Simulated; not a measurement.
An input (PBE, no spin-orbit coupling):

Input:
```yaml
crystal:
  lattice:
    - [-1.5478111992, 1.5478111992, 4.729038426]
    - [1.5478111992, -1.5478111992, 4.729038426]
    - [1.5478111992, 1.5478111992, -4.729038426]
  atoms:
    - { symbol: V, position: [0.8222826961, 0.8222826961, 0] }
    - { symbol: V, position: [0.1777173039, 0.1777173039, 0] }
    - { symbol: Ta, position: [0.5, 0.5, 0] }
basis: { ecutwfc: 420, ecutrho_ratio: 4, xc_grid: 2, fft_grid_basis: typed }
kpoints: { mp_grid: { grid: [20, 20, 20] } }
hamiltonian:
  xc: pbe
  dispersion: none
  pseudopotentials: { kind: paw }
scf: { occupations: { method: fermi_dirac, width: 0.05 }, convergence: { dr2_threshold: 0.0000000003 } }
output: { forces: true, stress: true }
checkpoint: { write: state.ck, write_every: 1000 }
```

Which symmetry and how many k-points will the program report, and about how many plane waves at Γ?

Space group I4/mmm (ITA 139) with 16 operations, k-points 641 of 8000, and 899 plane waves at Γ.

Each cell is one ordered arrangement of few atoms, which overstates ordering effects compared with a random alloy. Whether these cells are dynamically stable was not tested. Seeded moments were not kept for x(V) = 0.667, 3 atoms, I4/mmm. The final runs are not spin-polarised. An odd electron count without spin: TaV2. The cell was made from Ta by this change: x(V) = 0.667, 3 atoms, I4/mmm.
